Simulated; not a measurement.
Base system: SrTiO$_{3}$ in the cubic perovskite structure (space group Pm-3m, No. 221; a = 3.8911 Å). Axes: x, y, z lie along the cube axes.

The values are results of PBEsol, PAW, 420 eV (no spin-orbit coupling), not measurements.

Base values:

```
Item                               Result
-----------------------------  ----------
Shortest interatomic distance  3.677 bohr
```

Now apply this change: uniaxial strain ε_zz = −3.00 %, all other strain components held at zero; the atoms relax in the strained cell.

### Question
What does the calculation give for the energy relative to the base after the change?

### Answer
The energy increases by 13 meV/atom.

### Question
Estimate the effect on the stress.

### Answer
The stress (xx, yy, zz, yz, xz, xy; compression positive) is (3.35, 3.35, 12.33, 0.00, 0.00, 0.00) GPa.

Stability against distortions was not tested. All final runs are without spin polarisation. Many cubic perovskites are stable only at high temperature; tilts and polar distortions were not tested.
